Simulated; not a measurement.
Band offset of GaP/GaAs (001) on GaP by the potential line-up, from a (001) superlattice of 6 double layers of GaP and 6 of GaAs (both in the zinc blende type), in-plane lattice that of GaP strained by +2 %; the cell holds Ga12P6As6. Offsets are the edge of GaAs less that of GaP.

Methods: PBE (plane waves to 420 eV, PAW); r2SCAN (plane waves to 500 eV, PAW); HSE06 (plane waves to 420 eV, PAW). Geometries and values that name no level are of the first. Scalar-relativistic, without spin–orbit coupling; PBE gaps are too small against experiment. Its k-point mesh 8×8×1, Fermi–Dirac width 0.01 eV. HSE06 ran on meshes of its own (5×5×4); its edges and gaps are taken over the mesh and over extra points off it, mostly where PBE has its edges.

```
quantity (eV)                                          GaP   GaAs
---------------------------------------------------  -----  -----
valence edge over the bulk's mean potential (HSE06)  2.871  1.461
conduction edge over the same (HSE06)                4.915  2.603
```

In the superlattice the mean electrostatic potential energy in GaAs lies +1.769 eV against that in GaP (PBE).

Task: Work out the offsets and the type of alignment.

Result: Valence: 1.461 − (2.871) + (+1.769) = +0.36 eV. Conduction: 2.603 − (4.915) + (+1.769) = -0.54 eV. The junction is type I (straddling).
